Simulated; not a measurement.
End structure of the (100) surface of rutile SnO2 in its 1x1 cell (cut with top plane O, bottom plane O), outermost plane spacing 0.93 Å in the ideal cut:

```xyz
15
Lattice="3.2384 0.0000 0.0000 0.0000 4.8274 0.0000 0.0000 0.0000 28.0000" Properties=species:S:1:pos:R:3 pbc="T T T"
O      0.0000     3.0675     8.0894
Sn     1.6192     2.4759     9.1539
O      0.0000     1.3488    10.0206
O      1.6192     3.8489    10.6803
Sn     0.0000     0.0002    11.5879
O      1.6192     0.9413    12.5122
O      0.0000     3.3521    13.0723
Sn     1.6192     2.4137    14.0000
O      0.0000     1.4753    14.9277
O      1.6192     3.8862    15.4878
Sn     0.0000    -0.0002    16.4121
O      1.6192     0.9785    17.3197
O      0.0000     3.4786    17.9793
Sn     1.6192     2.3515    18.8461
O      0.0000     1.7599    19.9106
```

Slab: 15 atoms, O10Sn5, 11.5 Å thick at the start; k 8x5x1, smearing 0.025 eV, dipole-corrected; all atoms relaxed; start symmetry kept, larger cells not searched; no spin, no spin-orbit, no U.

Question: What is the computed surface energy (mean of both faces) (PBE)?

Answer: 1.06 J/m²

Question: Give the ionisation potential (bulk valence edge below the top vacuum level) at the level PBE.

Answer: 7.90 eV

Question: Predict the electron affinity (the ionisation potential less the bulk band gap) from PBE.

Answer: 7.22 eV
